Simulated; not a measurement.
We look at the energy of the reaction as written. Reaction: cell B + 2 C2H2 (gas) → cell A + C6H6 (gas). A negative value means that the right-hand side lies lower.

Cell A: a slab of Pd (fcc, Fm-3m) cut along (111), 56 atoms, hexagonal cell of 11.16 Å (107.9 Å²), symmetry Cm within 0.02 Å, 7.0 Å thick under 15 Å of vacuum, in-plane vectors held at the crystal's; planes from bottom to top: Pd16 × 3 | C4 | H4, its two faces unlike (dipole correction applied); added, foreign or displaced atoms, above the top plane: C2H2 over a threefold hollow, each C bound to 2 Pd at 2.00–2.17 Å; C2H2 over a threefold hollow, each C bound to 2 Pd at 2.00–2.18 Å; spin state with PBE: run without spin, k-point mesh 4×4×1.
```
CELL_PARAMETERS angstrom
     11.15964     0.00000     0.00000
      5.57982     9.66454     0.00000
      0.00000     0.00000    22.16633
ATOMIC_POSITIONS crystal
  Pd 0.08659 0.07485 0.35828
  Pd 0.33632 0.07534 0.35769
  Pd 0.58834 0.07534 0.35769
  Pd 0.83856 0.07485 0.35828
  Pd 0.08714 0.32477 0.35804
  Pd 0.33744 0.32511 0.35921
  Pd 0.58809 0.32477 0.35804
  Pd 0.83745 0.32510 0.35749
  Pd 0.08725 0.57507 0.35958
  Pd 0.33768 0.57507 0.35958
  Pd 0.58774 0.57499 0.35671
  Pd 0.83728 0.57499 0.35671
  Pd 0.08769 0.82463 0.35952
  Pd 0.33748 0.82466 0.35793
  Pd 0.58711 0.82578 0.35697
  Pd 0.83786 0.82466 0.35793
  Pd 0.92036 0.15928 0.46215
  Pd 0.17093 0.16079 0.46114
  Pd 0.42026 0.15949 0.46044
  Pd 0.66828 0.16079 0.46114
  Pd 0.92000 0.41086 0.45972
  Pd 0.17111 0.40942 0.46161
  Pd 0.41947 0.40942 0.46161
  Pd 0.66914 0.41086 0.45972
  Pd 0.92072 0.66083 0.46128
  Pd 0.17061 0.65878 0.46385
  Pd 0.41845 0.66083 0.46128
  Pd 0.66986 0.66027 0.45896
  Pd 0.92033 0.90992 0.46130
  Pd 0.16975 0.90992 0.46130
  Pd 0.41993 0.91013 0.45965
  Pd 0.66994 0.91013 0.45965
  Pd 0.99822 0.00356 0.56799
  Pd 0.25406 0.99772 0.56242
  Pd 0.50240 0.99520 0.56224
  Pd 0.74822 0.99772 0.56242
  Pd 0.00058 0.24861 0.56256
  Pd 0.24994 0.24569 0.56668
  Pd 0.50437 0.24569 0.56668
  Pd 0.75080 0.24861 0.56256
  Pd 0.99791 0.49806 0.56272
  Pd 0.24948 0.50103 0.56861
  Pd 0.50403 0.49806 0.56272
  Pd 0.75165 0.49670 0.56207
  Pd 0.99706 0.74800 0.56702
  Pd 0.25494 0.74800 0.56702
  Pd 0.50372 0.74615 0.56204
  Pd 0.75013 0.74615 0.56204
  C  0.00997 0.85755 0.63563
  C  0.13248 0.85755 0.63563
  H  0.93762 0.88223 0.67317
  H  0.18015 0.88223 0.67317
  C  0.26244 0.35285 0.63615
  C  0.38471 0.35285 0.63615
  H  0.18966 0.37739 0.67348
  H  0.43296 0.37739 0.67348
```

Cell B: a slab of Pd (fcc, Fm-3m) cut along (111), 60 atoms, hexagonal cell of 11.16 Å (107.9 Å²), symmetry P3 within 0.02 Å, 7.1 Å thick under 16 Å of vacuum, in-plane vectors held at the crystal's; planes from bottom to top: Pd16 × 3 | C6H6, its two faces unlike (dipole correction applied); added, foreign or displaced atoms, above the top plane: C6H6 lying flat over a threefold hollow, each C bound to 1 Pd at 2.23 Å; spin state with PBE: run without spin, k-point mesh 4×4×1.
```
CELL_PARAMETERS angstrom
     11.15964     0.00000     0.00000
      5.57982     9.66454     0.00000
      0.00000     0.00000    22.66960
ATOMIC_POSITIONS crystal
  Pd 0.08324 0.08280 0.35162
  Pd 0.33329 0.08329 0.34924
  Pd 0.58342 0.08329 0.34924
  Pd 0.83396 0.08280 0.35163
  Pd 0.08356 0.33321 0.34936
  Pd 0.33329 0.33342 0.34924
  Pd 0.58321 0.33322 0.34936
  Pd 0.83356 0.33288 0.34969
  Pd 0.08324 0.58396 0.35163
  Pd 0.33280 0.58397 0.35162
  Pd 0.58288 0.58356 0.34969
  Pd 0.83356 0.58356 0.34969
  Pd 0.08333 0.83333 0.35490
  Pd 0.33280 0.83324 0.35163
  Pd 0.58322 0.83356 0.34936
  Pd 0.83397 0.83324 0.35162
  Pd 0.91799 0.16405 0.45210
  Pd 0.16727 0.16649 0.44980
  Pd 0.41667 0.16667 0.44927
  Pd 0.66621 0.16654 0.44978
  Pd 0.91698 0.41651 0.44914
  Pd 0.16725 0.41621 0.44978
  Pd 0.41649 0.41624 0.44980
  Pd 0.66651 0.41651 0.44914
  Pd 0.91796 0.66799 0.45210
  Pd 0.16609 0.66773 0.45445
  Pd 0.41405 0.66796 0.45210
  Pd 0.66651 0.66698 0.44914
  Pd 0.91773 0.91617 0.45445
  Pd 0.16617 0.91609 0.45445
  Pd 0.41654 0.91725 0.44978
  Pd 0.66624 0.91727 0.44980
  Pd 0.99756 0.00540 0.55856
  Pd 0.25256 0.00240 0.55007
  Pd 0.49968 0.00063 0.54997
  Pd 0.74504 0.00256 0.55007
  Pd 0.99952 0.25294 0.54979
  Pd 0.25063 0.24969 0.54997
  Pd 0.49969 0.24968 0.54997
  Pd 0.74766 0.25288 0.54980
  Pd 0.99946 0.49766 0.54980
  Pd 0.25240 0.49504 0.55007
  Pd 0.50294 0.49754 0.54979
  Pd 0.75000 0.50000 0.54961
  Pd 0.99705 0.74756 0.55856
  Pd 0.25540 0.74705 0.55856
  Pd 0.50288 0.74946 0.54980
  Pd 0.74754 0.74952 0.54979
  C  0.95425 0.83401 0.64989
  C  0.95557 0.96307 0.64990
  C  0.08401 0.96174 0.64989
  C  0.21307 0.83136 0.64990
  C  0.21174 0.70425 0.64989
  C  0.08136 0.70557 0.64990
  H  0.85909 0.83651 0.66318
  H  0.86143 0.05667 0.66330
  H  0.08651 0.05440 0.66318
  H  0.30667 0.83190 0.66330
  H  0.30440 0.60909 0.66318
  H  0.08190 0.61143 0.66330
```

Reference: an isolated C6H6 molecule (singlet) in a box of 15 × 16 × 12 Å.
```xyz
12

C      0.0000     1.3968     0.0000
C      1.2097     0.6984     0.0000
C      1.2097    -0.6984     0.0000
C      0.0000    -1.3968     0.0000
C     -1.2097    -0.6984     0.0000
C     -1.2097     0.6984     0.0000
H      0.0000     2.4875     0.0000
H      2.1542     1.2437     0.0000
H      2.1542    -1.2437     0.0000
H      0.0000    -2.4875     0.0000
H     -2.1542    -1.2437     0.0000
H     -2.1542     1.2437     0.0000
```

Reference: an isolated C2H2 molecule (singlet) in a box of 11 × 11 × 15 Å.

Plane-wave PAW calculations with the program, its PAW set soft_1, cutoff 420 eV, 500 eV for r2SCAN. The structures are at rest with PBE, within the held lattices; other levels are single points on them. Neutral cells; Fermi-Dirac smearing of at most 0.10 eV in the solids, energies taken to zero width. The lattices are those relaxed with PBE, so at other levels the solids can be strained, which adds to the spread. Larger cells are relaxed from a start prepared with the learned potential CHGNet, on a coarser mesh till forces fall under 0.03 eV/Å, which some starts already meet. A dispersion term (D3(BJ), or D4 for r2SCAN) was computed beside these levels and is taken off wherever the name lacks it. Space groups of crystals are read within 0.01 Å. No zero-point or thermal terms. No structure search was made; lower ones may exist. Values are for these cell sizes. Cell A has symmetry Cm within 0.02 Å and got no random move, so less symmetric positions, which may lie lower, weren't tried. Cell B has symmetry P3 within 0.02 Å and got no random move, so less symmetric positions, which may lie lower, weren't tried.

Problem. Estimate the value that r2SCAN returns for this input.

Solution. -2.97 eV, for cell B + 2 C2H2 (gas) → cell A + C6H6 (gas).

Problem. List the value at the remaining levels and say how far they part.

Solution. 
```json
[
 {"Method": "PBE", "value (eV)": "-3.02", "less r2SCAN": "-0.05"}
]
```

The levels shown span only 0.05 eV, too little to tell them apart.
